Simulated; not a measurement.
Cost and result by functional for the adsorption energy of O on the 1x1 (111) surface of fcc Pt, one in a 2x2 cell, started at the site 'hollow Pt-Pt-Pt over Pt at depth 4.6 Å', in the program (plane waves, PAW). Single points on the PBE structure, on one kind of machine; costs are rough ratios of the slab run's core time (references not counted) to the cheapest single point. r2SCAN's cost holds its higher cutoff (500 against 420 eV). Differences are taken against r2SCAN for comparison alone: no measured value is at hand, so the table doesn't rank accuracy.

Set-up: 17 atoms, 6.9 Å thick at the start under the adsorbate (thin: gaps and levels are the slab's own); mesh 6x6x1; 0.1 eV smearing; dipole correction on; 8 atoms held, the rest relaxed; start symmetry kept, larger cells not searched; no spin, no spin-orbit, no U, no dispersion correction. At the end it is bonded to 3 Pt. In PBE it is, or lies within 0.03 eV of, the lowest of the starts that converged. These notes are the PBE run's. Adsorption energies are against ½ O2(g). A negative adsorption energy means that the adsorbate is more stable on the surface than in its reference.

```
functional                     relative cost  adsorption energy (eV)  less r2SCAN (eV)
-----------------------------  -------------  ----------------------  ----------------
RPBE                                       1                   -0.82              0.50
r2SCAN                                     2                   -1.32              0.00
PBE (the relaxed run's value)              –                   -1.11              0.21
```

The values span 0.50 eV, while the single points' costs differ by a factor of roughly 2. Differences are of unrounded values.

The program is a first-principles code.
